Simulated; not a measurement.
## Effect of O interstitial (started 1.74 Å from the nearest host atom), symmetric start on TiO2

Consider a 12-atom supercell of TiO$_{2}$ in the rutile structure (space group P4_2/mnm, No. 136; a = 4.597 Å, c = 2.954 Å) at its relaxed geometry.

Modification: one O atom is added in an open site, starting 1.74 Å from the nearest host atom, atoms relaxed at fixed cell.

The values are results of r2SCAN, PAW, 500 eV (no SOC), earlier PAW set, not measurements. Γ-centred 6×6×6 mesh, Fermi–Dirac width 0.01 eV.

The pressure goes from zero to 9.2 GPa. In the final structure the added atom's nearest neighbours are 2 O at 1.76 Å; the nearest Ti are at 2.12 Å.

Final structure:

```
CELL_PARAMETERS angstrom
      4.59734     0.00000    -2.95429
      0.00000     4.59734    -2.95429
      0.00000     4.59734     2.95429
ATOMIC_POSITIONS crystal
  Ti 0.99172 0.04030 0.00100
  Ti 0.00828 0.49072 0.46799
  Ti 0.45882 0.74679 0.72024
  Ti 0.54118 0.23858 0.29439
  O  0.34013 0.99664 0.28445
  O  0.32710 0.46619 0.81076
  O  0.80634 0.45501 0.74728
  O  0.79981 0.93633 0.23867
  O  0.20019 0.06113 0.76386
  O  0.19366 0.55906 0.23865
  O  0.67290 0.01635 0.70671
  O  0.65987 0.55568 0.16324
  O  0.00000 0.02056 0.47944
```

The cell is small, so the values are those of an ordered compound at a high defect concentration; dilute-limit values will differ. The defect started on the symmetric site and kept its symmetry, so it may sit on a saddle. Seeded moments were not kept for O interstitial (started 1.74 Å from the nearest host atom). Spin-polarised in the final run: O interstitial (started 1.74 Å from the nearest host atom); the other runs are not. The defect cell is spin-polarised and ends with 0.0 μB.
